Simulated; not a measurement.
A structure of (AlN)2/(GaN)6 wurtzite (0001) superlattice on GaN off equilibrium:

```
CELL_PARAMETERS angstrom
      3.21814     0.00000     0.00000
     -1.60907     2.78699     0.00000
      0.00000     0.00000    20.65355
ATOMIC_POSITIONS crystal
  Al 0.33333 0.66667 0.00000
  N  0.33333 0.66667 0.08961
  Al 0.66667 0.33333 0.11917
  N  0.66667 0.33333 0.20878
  Ga 0.33333 0.66667 0.24026
  N  0.33333 0.66667 0.33572
  Ga 0.66667 0.33333 0.36721
  N  0.66667 0.33333 0.46267
  Ga 0.33333 0.66667 0.49415
  N  0.33333 0.66667 0.58961
  Ga 0.66667 0.33333 0.62110
  N  0.66667 0.33333 0.71656
  Ga 0.33333 0.66667 0.74804
  N  0.33333 0.66667 0.84350
  Ga 0.66667 0.33333 0.87498
  N  0.66667 0.33333 0.97045
```

These are PBE (plane waves to 420 eV, PAW) values and carry that method's errors. Scalar-relativistic, without spin–orbit coupling. Its k-point mesh 9×9×1, Fermi–Dirac width 0.01 eV.

Q: What forces act on the atoms (eV/Å, in the order given), and what is the pressure?

A: 
```tsv
atom	Fx	Fy	Fz
Al1	0.000	0.000	-1.152
N2	0.000	0.000	0.980
Al3	0.000	0.000	-1.062
N4	0.000	0.000	0.604
Ga5	0.000	0.000	0.205
N6	0.000	0.000	-0.004
Ga7	0.000	0.000	-0.004
N8	0.000	0.000	0.005
Ga9	0.000	0.000	-0.006
N10	0.000	0.000	0.007
Ga11	0.000	0.000	-0.007
N12	0.000	0.000	0.008
Ga13	0.000	0.000	-0.010
N14	0.000	0.000	-0.015
Ga15	0.000	0.000	0.018
N16	0.000	0.000	0.431
```

Pressure: -1.32 GPa.
